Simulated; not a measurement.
## WSe2: response to strain

Take WSe2 (space group P6_3/mmc, No. 194; layered, stacked along the Cartesian z axis) as the base.

```
CELL_PARAMETERS angstrom
      3.27904     0.00000     0.00000
     -1.63952     2.83973     0.00000
      0.00000     0.00000    12.78623
ATOMIC_POSITIONS crystal
  W  0.66667 0.33333 0.75000
  W  0.33333 0.66667 0.25000
  Se 0.66667 0.33333 0.38172
  Se 0.33333 0.66667 0.88172
  Se 0.33333 0.66667 0.61828
  Se 0.66667 0.33333 0.11828
```

Cartesian axes are those of the cell as printed.

Strains are applied to the cell and any free atomic positions relax.

Method: PBE-D3(BJ) (PAW, spin-orbit coupling left out).

Notes on the quantities. energy relative to the base: free energy F.

```csv
uniaxial strain ε_xx (%),energy relative to the base (meV/atom)
0,0.0
0.6,?
1.2,1.7
1.8,3.8
2.4,6.7
3,10.3
```

Fit ΔE = Aε² + Bε³ (ε in %) to the rows shown and predict the withheld row.

Least squares on the printed values gives A = 1.22 and B = -0.025 meV/atom (largest residual 0.0 meV/atom); this predicts 0.4 meV/atom, and the run gives 0.4 meV/atom, in agreement.

No phonon test of stability was made.
